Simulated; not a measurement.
Smallest direct gap on the k points sampled of cubic perovskite CsPbCl₃ (cubic high-temperature phase) at several levels of theory

No measured gap is used here.

```json
[
 {"level (code)": "LDA+SOC", "value (eV)": "0.52"},
 {"level (code)": "BLYP", "value (eV)": "2.02"},
 {"level (code)": "PBE+SOC", "value (eV)": "0.70"},
 {"level (code)": "PBEsol+SOC", "value (eV)": "?"},
 {"level (code)": "RPBE", "value (eV)": "?"},
 {"level (code)": "r²SCAN+SOC", "value (eV)": "1.01"},
 {"level (code)": "B3LYP (VWN-RPA form)", "value (eV)": "?"},
 {"level (code)": "HSE06+SOC", "value (eV)": "1.31"},
 {"level (code)": "PBE0", "value (eV)": "3.25"},
 {"level (code)": "r²SCAN0", "value (eV)": "3.50"},
 {"level (code)": "Hartree–Fock", "value (eV)": "7.77"},
 {"level (code)": "G0W0@PBEsol", "value (eV)": "?"}
]
```

What belongs in the gaps?


- PBEsol+SOC, value (eV): 0.58
- RPBE, value (eV): 2.05
- B3LYP (VWN-RPA form), value (eV): 3.08
- G0W0@PBEsol, value (eV): 3.30 ± 0.004

Computed values are for a static lattice. Spin–orbit coupling is included only where a level's name says +SOC; with heavier elements it mostly lowers gaps and can invert bands.  A ± on a computed value is a rough bar: the spread of its extrapolation, a floor set from checks against published values, or a statistical error. G0W0@PBEsol: filled d or f shells below the valence bands can shift G0W0 gaps through exchange with them, which wasn't tested here. Values are at the measured cell. Cutoffs and k meshes differ between the levels. The program's density-functional and Hartree–Fock values are scalar-relativistic unless marked +SOC, with PAW data made under PBE.
